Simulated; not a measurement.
System: Ag-vacancy pair (Ag on one host Cu site, one Cu site vacant) in fcc Cu (neutral cell). The step: one Cu atom jumps into the vacancy from a nearby Cu site (Ag-vacancy distance between ideal sites 2.57 → 4.45 Å); the atom moves 2.46 Å along (0.48, -0.47, 0.01) of the unit cell; the moving atom starts with neighbours Cu at 2.52, 2 Cu at 2.53, 2 Cu at 2.54, 2 Cu at 2.56, 3 Cu at 2.58, Cu at 2.58 Å and ends with Ag at 2.63; Cu at 2.49, Cu at 2.51, 2 Cu at 2.54, Cu at 2.56, Cu at 2.57, Cu at 2.58, Cu at 2.62, Cu at 2.64, Cu at 2.67 Å. DFT values are from the program (plane-wave PAW, 420 eV unless said) in a cell of 32 host sites, spin-restricted, static, with no finite-size correction. Forms of the defect that were not tried may lie lower. For the PBE band: the saddle point's order was not checked.

| Level | Forward barrier (eV) | Cost of the band or of the saddle's single point |
|---|---|---|
| CHGNet universal potential (has no charge state), its own band | 0.56 | - |
| PBE, a 3×3×3 k-point mesh shifted by half a step, band relaxed | 0.74 | roughly 60 core-minutes |
| PBE, a 5×5×5 k-point mesh shifted by half a step, same geometries | 0.73 | around 16 core-minutes (rough) |
| r2SCAN at 500 eV, a 3×3×3 k-point mesh shifted by half a step, same geometries | (withheld) | around 11 core-minutes (rough) |

Problem. Some entries are withheld; supply them.

Solution. 
- r2SCAN at 500 eV, a 3×3×3 k-point mesh shifted by half a step, same geometries, Forward barrier (eV): 0.75

The program is a code for electronic structure.
